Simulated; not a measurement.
The parent structure is Li₂S in the anti-fluorite structure (space group Fm-3m, No. 225; a = 5.7057 Å). Axes: x, y, z lie along the cube axes.

The values are results of PBE (PAW, spin-orbit coupling left out), not measurements.

For the base:

| Quantity | Value |
|---|---|
| Electron mass | 0.64 mₑ along k, 0.34 mₑ across (at X) |
| Shortest interatomic distance | 2.471 Å |

One thing is altered: the cell is compressed by 2.50 % along z with no lateral relaxation, atoms relaxed at fixed cell.

Predict the new electron mass.

The electron mass becomes 0.60 mₑ along k, 0.35 mₑ across (at X) (base: 0.64 mₑ along k, 0.34 mₑ across (at X)).

How does this affect the shortest interatomic distance?

The shortest interatomic distance falls by 0.0204 Å, from 2.471 Å to 2.450 Å.

What does the calculation give for the stress after the change?

The stress (xx, yy, zz, yz, xz, xy; compression positive) comes out as (0.53, 0.53, 2.18, 0.00, 0.00, 0.00) GPa.

What happens to the energy relative to the base?

The energy grows by 2.6 meV/atom.

The levels and masses belong to the bands next to the band gap. The cells carry an imposed strain or load. Masses are band curvatures over ±0.01 Å⁻¹ around the edge. Along k means along the line from Γ to the band edge. Stability against distortions was not tested.
